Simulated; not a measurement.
Base system: Ag$_{2}$S in the anti-fluorite structure (space group Fm-3m, No. 225; a = 6.191 Å; a model cell, its experimental status unchecked). Axes: x, y, z lie along the cube axes.

Method: Kohn–Sham DFT with the r2SCAN functional, run with PAW and 500 eV plane waves, no spin-orbit coupling.

Base values:

```
Item                             Value
-----------------------------  -------
Shortest interatomic distance  2.681 Å
Band gap                          zero
```

The change: a free-standing slab of 4 layers (12 atoms, 3 a layer) is cut normal to [111], with 15 Å of vacuum and the in-plane cell held at bulk.

**Question.** What does the calculation give for the shortest interatomic distance, change of the spacing d12 from its bulk value of 0.894 Å, excess energy per area of both faces, change of the spacing d23 from its bulk value of 0.894 Å and band gap after the change?

**Answer.** The shortest interatomic distance drops by 0.152 Å (2.681 Å → 2.529 Å); the change of the spacing d12 from its bulk value of 0.894 Å is -92.1 %; the excess energy per area of both faces (slab less bulk energy over the cell's area: twice a surface energy) is 0.5 J/m² (uncertain by up to 0.1 J/m²); the change of the spacing d23 from its bulk value of 0.894 Å comes out as +45.4 %; the band gap remains zero.

Slab and bulk use different k-meshes, which limits the precision of the excess energy. Whether these cells are dynamically stable was not tested. The final runs are not spin-polarised. This is not the structure that Ag2S has at room temperature and ambient pressure. A zero or small gap of Ag2S can be the functional's error rather than a property of the material.
